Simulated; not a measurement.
## Input and output of a self-consistent single point for AgGaS₂ (I-42d, 8 atoms in the cell) (unnamed code)

Method: LDA (PW92), harder PAW files (source: dft) made with PBE (plane waves; the unnamed code).

This input was run:

Unnamed-code input:
```yaml
crystal:
  lattice:
    - [-2.943648, 2.943648, 5.263815]
    - [2.943648, -2.943648, 5.263815]
    - [2.943648, 2.943648, -5.263815]
  atoms:
    - { symbol: Ga, position: [0.500000, 0.500000, 0.000000] }
    - { symbol: Ga, position: [0.250000, 0.750000, 0.500000] }
    - { symbol: Ag, position: [0.000000, 0.000000, 0.000000] }
    - { symbol: Ag, position: [0.750000, 0.250000, 0.500000] }
    - { symbol: S, position: [0.875000, 0.835000, 0.460000] }
    - { symbol: S, position: [0.165000, 0.625000, 0.040000] }
    - { symbol: S, position: [0.375000, 0.415000, 0.540000] }
    - { symbol: S, position: [0.585000, 0.125000, 0.960000] }
basis:
  ecutwfc: 1020.0 eV
kpoints:
  mp_grid: { grid: [5, 5, 5] }
hamiltonian:
  xc: lda
  pseudopotentials: { kind: paw, source: dft }
scf:
  occupations: { method: gaussian, width: 0.02 eV }
output:
  forces: true
  eigenvalues: true
  stress: true
```

Output (repeated stretches shortened):

```
WARN dft: RAYON_NUM_THREADS=1 ignored (pool sized by the plan → 1); use --threads N
Pseudopotentials: kind: paw
Pseudopotential: Ga, paw, valence charge 21
Pseudopotential: Ag, paw, valence charge 19
Pseudopotential: S, paw, valence charge 6
Crystal: 8 atoms, lattice volume = 182.445 Å³
Basis set: ecut = 1020 eV, 13519 PW (Γ)
Bands: 63, of which v1, the nominal top of the filled ones, is band 52 counted from 1 (51 counted from 0)
Symmetry: 8 space group operations
Space group: I-42d (ITA 122), of the structure as read, at distance tolerance 5.7e-5 Å
k-points: 18 of 125 (time reversal used)
PAW frozen core: Ga, regenerated for the run's functional, and the local potential with it
PAW frozen core: Ag, regenerated for the run's functional, and the local potential with it
PAW frozen core: S, regenerated for the run's functional, and the local potential with it
Initial density: superposition of atomic densities (chi_scale 0.1, normalization cell, long waves kept (reshape's long-wave potential 0.00 eV rms))
Initial wavefunctions: pseudopotential atomic-orbital guess
Eigensolver: davidson
Functional: x = slater, c = lda
SCF iter   1: F=—  HF=-35098.680991 eV  |F-HF|=—  |Δ(HF+E_count)|=         —  Δρ=3.28e-2  dr2=1.12e0  ethr=3.10e-3  ⟨swp⟩=8.0  Hψ=5057  notcnv=0  defer=5
all-band conjugate gradients solve this SCF's bands
preconditioner: auto → Resta (q_TF=auto, 2.484 Å⁻¹)
SCF iter   2: F=—  HF=-35098.434365 eV  |F-HF|=—  |Δ(HF+E_count)|=   2.47e-1  Δρ=1.58e-2  dr2=2.63e-1  ethr=1.08e-3  ⟨swp⟩=3.0  Hψ=2160  notcnv=0  defer=98
SCF iter   3: F=—  HF=-35098.378426 eV  |F-HF|=—  |Δ(HF+E_count)|=   5.59e-2  Δρ=7.42e-3  dr2=7.43e-2  ethr=2.53e-4  ⟨swp⟩=3.1  Hψ=1848  notcnv=0  defer=98
SCF iter   4: F=—  HF=-35098.361319 eV  |F-HF|=—  |Δ(HF+E_count)|=   1.71e-2  Δρ=1.09e-3  dr2=2.86e-3  ethr=7.15e-5  ⟨swp⟩=3.3  Hψ=1958  notcnv=0  defer=98
SCF iter   5: F=—  HF=-35098.361607 eV  |F-HF|=—  |Δ(HF+E_count)|=   2.88e-4  Δρ=6.22e-4  dr2=6.40e-4  ethr=2.75e-6  ⟨swp⟩=2.0  Hψ=1823  notcnv=0  defer=98
SCF iter   6: F=—  HF=-35098.361443 eV  |F-HF|=—  |Δ(HF+E_count)|=   1.64e-4  Δρ=2.48e-4  dr2=7.96e-5  ethr=6.15e-7  ⟨swp⟩=2.0  Hψ=1828  notcnv=0  defer=98
SCF iter   7: F=—  HF=-35098.361566 eV  |F-HF|=—  |Δ(HF+E_count)|=   1.23e-4  Δρ=4.87e-5  dr2=4.44e-6  ethr=7.65e-8  ⟨swp⟩=2.0  Hψ=1737  notcnv=0  defer=98
SCF iter   8: F=—  HF=-35098.361569 eV  |F-HF|=—  |Δ(HF+E_count)|=   2.83e-6  Δρ=1.04e-5  dr2=1.49e-7  ethr=4.27e-9  ⟨swp⟩=2.0  Hψ=1769  notcnv=0  defer=98
SCF iter   9: F=-35098.361569 eV  HF=-35098.361569 eV  |F-HF|=4.00e-10  |Δ(HF+E_count)|=   8.67e-8  Δρ=1.55e-6  dr2=5.14e-9  ethr=9.62e-11  ⟨swp⟩=14.7  Hψ=6990  notcnv=0
SCF 1 converged in 9 iterations: F = -35098.361569 eV  dr2 = 5.14e-9
SCF converged after 9 iterations
Free energy (F): -35098.361569 eV
Harris-Foulkes:  -35098.361569 eV  (|F-HF|=4.00e-10)
Internal energy: -35098.361569 eV  (E = F + TS)
E sigma→0 (E₀):  -35098.361569 eV
Fermi energy:    7.162454 eV
--- Per-component energies (eV) ---
  E_band       = -2512.718583
  E_kinetic    = 3108.829376
  E_local      = -27157.167008  (includes V_loc(G=0)·N_el)
  E_nonlocal   = 4222.914237
  E_hartree    = 10180.333498
  E_xc         = -919.916001
  E_vxc        = -1134.146242  (∫ρ·V_xc dr)
  E_paw        = -13432.754238  (= ΣΔE_a)
  E_vpaw       = -1913.819005  (= ΣTr[D̂ρ^β])
  E_aug_tail   = 0.001041  (compensation charges beyond the density's cutoff)
  E_ewald      = -11103.610456
  E_core_change = 3.007982  (= ΣΔE_core)
  E_smearing   = -0.000000  (= −TS)
  E_closure    = -0.000000  (closes the sum)
  Σ components = -35098.361569   (vs F -35098.361569, Δ=0.00e0)
--- Forces (eV/Å), atoms counted from 1 ---
  atom   1  Ga     0.00000000    -0.00000000    -0.00000000
  atom   2  Ga     0.00000000     0.00000000     0.00000000
  atom   3  Ag     0.00000000     0.00000000    -0.00000000
  atom   4  Ag     0.00000000    -0.00000000    -0.00000000
  atom   5  S      0.20324993     0.00000000    -0.00000000
  atom   6  S     -0.00000000    -0.20324993     0.00000000
  atom   7  S     -0.20324993     0.00000000    -0.00000000
  atom   8  S     -0.00000000     0.20324993    -0.00000000
  max |Σ_I F_I| component: 6.59e-17 eV/Å
--- Stress (GPa, compression-positive) ---
       -7.513990       0.000000      -0.000000
        0.000000      -7.513990       0.000000
        0.000000       0.000000      -5.983843
  P = ⅓ Tr σ = -7.0039 GPa (-70.039 kbar)
  The stress holds the Pulay correction. Without it, at fixed plane waves, as pw.x and ABINIT print it: P = -7.0153 GPa
--- Band table (eV; the first three rows and the last of 18) ---
  k-point 0: bands = ["-135.7973", "-135.7973", "-87.0186", "-87.0186", "-87.0186", "-87.0186", "-87.0153", "-87.0153", "-83.2877", "-83.2876", "-46.8626", "-46.8615", "-46.8306", "-46.8306", "-46.8299", "-46.8299", "-8.0729", "-8.0684", "-8.0684", [...]
  k-point 1: bands = ["-135.7973", "-135.7973", "-87.0186", "-87.0186", "-87.0186", "-87.0186", "-87.0153", "-87.0153", "-83.2877", "-83.2877", "-46.8625", "-46.8616", "-46.8305", "-46.8305", "-46.8300", "-46.8300", "-8.0743", "-8.0711", "-8.0570", [...]
  k-point 2: bands = ["-135.7973", "-135.7973", "-87.0186", "-87.0186", "-87.0186", "-87.0186", "-87.0153", "-87.0153", "-83.2877", "-83.2877", "-46.8623", "-46.8619", "-46.8304", "-46.8303", "-46.8302", "-46.8302", "-8.0757", "-8.0751", "-8.0259", [...]
  k-point 17: bands = ["-135.7973", "-135.7973", "-87.0186", "-87.0186", "-87.0186", "-87.0186", "-87.0153", "-87.0153", "-83.2877", "-83.2877", "-46.8621", "-46.8620", "-46.8307", "-46.8306", "-46.8299", "-46.8298", "-8.0740", "-8.0709", "-8.0187", [...]
```

The run converged in 9 iterations.

The starting cell has typed, rounded lattice constants, without a prior relaxation at this level. Its lattice was rescaled by a random factor within 2.5 % of one. With a pressure of about -7 GPa the cell is away from its equilibrium volume at this level. The unnamed code's pressure includes its estimate of the finite-basis (Pulay) stress.

Cost on one core of a shared machine: roughly 70 s.
